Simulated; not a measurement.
An input (PBE, no spin-orbit coupling):

Input:
```yaml
crystal:
  lattice:
    - [-2.6440426907, 2.6440426907, 2.710143758]
    - [2.6440426907, -2.6440426907, 2.710143758]
    - [2.6440426907, 2.6440426907, -2.710143758]
  atoms:
    - { symbol: K, position: [0, 0, 0] }
basis: { ecutwfc: 420, ecutrho_ratio: 4, xc_grid: 2, fft_grid_basis: typed }
kpoints: { mp_grid: { grid: [18, 18, 18] } }
hamiltonian:
  xc: pbe
  dispersion: none
  pseudopotentials: { kind: paw }
scf: { occupations: { method: fermi_dirac, width: 0.1 }, convergence: { dr2_threshold: 0.0000000001 } }
relax: { f_tol: 0.005, max_steps: 50 }
output: { forces: true, stress: true }
checkpoint: { write: state.ck, write_every: 1000 }
```

Which symmetry and how many k-points will the program report, and about how many plane waves at Γ?

Space group I4/mmm (ITA 139) with 16 operations, k-points 480 of 5832, and 1489 plane waves at Γ.

The cells carry an imposed strain or load. Whether these cells are dynamically stable was not tested. The cell was made from K in the bcc (W type) structure (space group Im-3m, No. 229) by this change: uniaxial strain ε_zz = +2.50 %.
